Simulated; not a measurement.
System: SnSe (Cmcm, No. 63, 4 atoms in the cell; start mp-2168; a measured phase of this formula has another space group). Method: PBE-D4 (PAW).

Run with plane-wave cutoff 500 eV, 10×10×10 k mesh, Fermi–Dirac smearing 0.05 eV, scalar-relativistic PAW data made under PBE.

Cell (relaxed at this level):

```
SnSe
1.0
    2.11432    -5.78596     0.00000
    2.11432     5.78596     0.00000
    0.00000     0.00000     4.22082
Sn Se
2 2
Direct
  0.12257   0.87743   0.25000
  0.87743   0.12257   0.75000
  0.35867   0.64133   0.25000
  0.64133   0.35867   0.75000
```

Problem. What does this level give for the band gap?

Solution. 
* **band gap**: 0.25 eV (on the SCF k mesh)

Note: a distance lies near a switch of the dispersion term, which can move the cell; the relaxation could not lower the start's symmetry, so the cell can be a saddle point above a distorted one.

Spin–orbit coupling is not included.

The computed numbers hold no vibrational or temperature effects.

Cost on a shared machine: roughly 2.9 core-minutes.

A start named mp-… is a Materials Project structure, which need not be a measured phase.

The program is a first-principles code.
